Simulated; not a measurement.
Computed paths: interstitial H in CaCl2 (Pnnm), charge state +1

Consider interstitial H in CaCl2 (Pnnm), charge state +1. Level of theory: PBE, PAW (plane waves to 420 eV).

Settings: 72 host sites, the relaxed PBE lattice, the Γ point alone, smearing 0.01 eV, spin-restricted, no image-charge correction. No zero-point or tunnelling terms. The charge state is imposed; whether it is stable for some Fermi level was not computed. Sites that were not tried may lie lower.

Barriers: single points on a 2×2×2 k-point mesh shifted by half a step at the bands' geometries.

```
Route                                      Start site over the lowest site run (eV)  Hop (Å)  Forward barrier (eV)  Backward barrier (eV)   Neighbours at the start  Neighbours at the saddle  Saddle order  Forward, on the band's own sampling (eV)
-----------------------------------------  ----------------------------------------  -------  --------------------  ---------------------  ------------------------  ------------------------  ------------  ----------------------------------------
a concerted move, in which H travels most                                      0.00     1.73                  0.21                   0.07  Cl at 1.45, Cl at 1.77 Å              Cl at 1.33 Å   not checked                                      0.21
```

Paths come from CI-NEB runs.   A further band (a concerted move, in which H travels most, 1.58 Å) gave 0.012 eV forward on its own sampling, 0.15 eV above the lowest site run, but the program raised a doubt about an end point of the band, so it is not taken as a result. A further band (a concerted move, in which H travels most, 1.33 Å) gave 0.012 eV forward on its own sampling, 0.15 eV above the lowest site run, but one of its ends is hardly a minimum (the way forward has under 0.02 eV), so it is not taken as a result.
